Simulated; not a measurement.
# Ge₃Si (I4/mmm, No. 139, 4 atoms in the cell; start mp-1187004): lattice parameter c by level of theory

No measured value is used here.

Question: Put these levels in order of the lattice parameter c that they give for Ge₃Si (I4/mmm, No. 139, 4 atoms in the cell; start mp-1187004), smallest first: LDA, PBE, PBE-D3(BJ), r²SCAN, r²SCAN+rVV10.

Answer: PBE-D3(BJ) (9.279 Å), LDA (9.386 Å), PBE (9.470 Å), r²SCAN+rVV10 (10.174 Å), r²SCAN (10.286 Å)

LDA, r²SCAN, r²SCAN+rVV10, PBE-D3(BJ), PBE: the relaxation could not lower the start's symmetry, so the cell can be a saddle point above a distorted one. PBE-D3(BJ): a distance lies near a switch of the dispersion term, which can move the cell. Cutoffs differ between the levels. The program's density-functional and Hartree–Fock values are scalar-relativistic unless marked +SOC, with PAW data made under PBE.

A start named mp-… is a Materials Project structure, which need not be a measured phase.
